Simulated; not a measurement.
Consider the energy of the planar defects of cell A: its excess over the perfect crystal divided by two times its cross-section, so a mean of the two. Reaction: 44 Cu (fcc) → cell A.

Cell A: a periodic cell of Cu (fcc, Fm-3m) with two planar defects parallel to (311), composition Cu44, 21.8 Å² in cross-section and 24.4 Å long, its in-plane vectors held at the host's; spin state with PBE: run without spin, k-point mesh 14×5×2.
```yaml
crystal:
  lattice:
    - [2.56669, 0.00000, 0.00000]
    - [0.00000, 8.51275, 0.00000]
    - [0.00000, 0.00000, 24.40665]
  atoms:
    - { symbol: Cu, position: [0.00000, 0.99691, 0.02710] }
    - { symbol: Cu, position: [0.00000, 0.54139, 0.11589] }
    - { symbol: Cu, position: [0.00000, 0.35888, 0.24931] }
    - { symbol: Cu, position: [0.00000, 0.17667, 0.38554] }
    - { symbol: Cu, position: [0.00000, 0.90387, 0.33871] }
    - { symbol: Cu, position: [0.00000, 0.71900, 0.47731] }
    - { symbol: Cu, position: [0.50000, 0.49691, 0.02710] }
    - { symbol: Cu, position: [0.50000, 0.31340, 0.15946] }
    - { symbol: Cu, position: [0.50000, 0.13198, 0.29512] }
    - { symbol: Cu, position: [0.50000, 0.85888, 0.24931] }
    - { symbol: Cu, position: [0.50000, 0.67667, 0.38554] }
    - { symbol: Cu, position: [0.50000, 0.04139, 0.11589] }
    - { symbol: Cu, position: [0.50000, 0.76835, 0.06906] }
    - { symbol: Cu, position: [0.50000, 0.58659, 0.20528] }
    - { symbol: Cu, position: [0.50000, 0.40387, 0.33871] }
    - { symbol: Cu, position: [0.50000, 0.21900, 0.47731] }
    - { symbol: Cu, position: [0.50000, 0.94792, 0.42752] }
    - { symbol: Cu, position: [0.00000, 0.26835, 0.06906] }
    - { symbol: Cu, position: [0.00000, 0.08659, 0.20528] }
    - { symbol: Cu, position: [0.00000, 0.81340, 0.15946] }
    - { symbol: Cu, position: [0.00000, 0.63198, 0.29512] }
    - { symbol: Cu, position: [0.00000, 0.44792, 0.42752] }
    - { symbol: Cu, position: [0.00000, 0.44753, 0.52710] }
    - { symbol: Cu, position: [0.00000, 0.90305, 0.61589] }
    - { symbol: Cu, position: [0.00000, 0.08557, 0.74931] }
    - { symbol: Cu, position: [0.00000, 0.26777, 0.88554] }
    - { symbol: Cu, position: [0.00000, 0.54058, 0.83871] }
    - { symbol: Cu, position: [0.00000, 0.72544, 0.97731] }
    - { symbol: Cu, position: [0.50000, 0.94753, 0.52710] }
    - { symbol: Cu, position: [0.50000, 0.13104, 0.65946] }
    - { symbol: Cu, position: [0.50000, 0.31246, 0.79512] }
    - { symbol: Cu, position: [0.50000, 0.58557, 0.74931] }
    - { symbol: Cu, position: [0.50000, 0.76777, 0.88554] }
    - { symbol: Cu, position: [0.50000, 0.40305, 0.61589] }
    - { symbol: Cu, position: [0.50000, 0.67609, 0.56906] }
    - { symbol: Cu, position: [0.50000, 0.85785, 0.70528] }
    - { symbol: Cu, position: [0.50000, 0.04058, 0.83871] }
    - { symbol: Cu, position: [0.50000, 0.22544, 0.97731] }
    - { symbol: Cu, position: [0.50000, 0.49652, 0.92752] }
    - { symbol: Cu, position: [0.00000, 0.17609, 0.56906] }
    - { symbol: Cu, position: [0.00000, 0.35785, 0.70528] }
    - { symbol: Cu, position: [0.00000, 0.63104, 0.65946] }
    - { symbol: Cu, position: [0.00000, 0.81246, 0.79512] }
    - { symbol: Cu, position: [0.00000, 0.99652, 0.92752] }
```

Reference: Cu (fcc, Fm-3m), 2 atoms in the cell, the relaxed perfect crystal repeated, atoms not moved again; spin state with PBE: run without spin, k-point mesh 14×5×33 on the run's own vectors.

Computed with an electronic-structure code (plane waves, PAW), the program's default PAW set, cutoff 420 eV, 500 eV for r2SCAN. The structures are at rest with PBE, within the held lattices; other levels are single points on them. Neutral cells; Fermi-Dirac smearing of at most 0.10 eV in the solids, energies taken to zero width. The lattices are those relaxed with PBE, so at other levels the solids can be strained, which adds to the spread. Larger cells are relaxed from a start prepared with the learned potential CHGNet, on a coarser mesh till forces fall under 0.03 eV/Å, which some starts already meet. A dispersion term (D3(BJ), or D4 for r2SCAN) was computed beside these levels and is taken off wherever the name lacks it. The PAW files were made for PBE and serve at the other functionals too. Space groups of crystals are read within 0.01 Å. Static lattices, no vibrational contributions. Cells are local rest points, mostly with their start's symmetry. Values are for these cell sizes. The meshes may leave some tens of mJ/m² unsettled. Cell A has symmetry Cmcm within 0.02 Å and got no random move, so less symmetric positions, which may lie lower, weren't tried. Values are rounded to 10 mJ/m².

Task: Predict the value from PBE.

Result: 320 mJ/m², for 44 Cu (fcc) → cell A.

Task: How does the value move with the functional?

Result: 
```
Level   value (mJ/m²)  less PBE
------  -------------  --------
r2SCAN            390        70
```

The levels shown span 70 mJ/m², from PBE (320) to r2SCAN (390).

The program is a quantum-chemistry and plane-wave code.
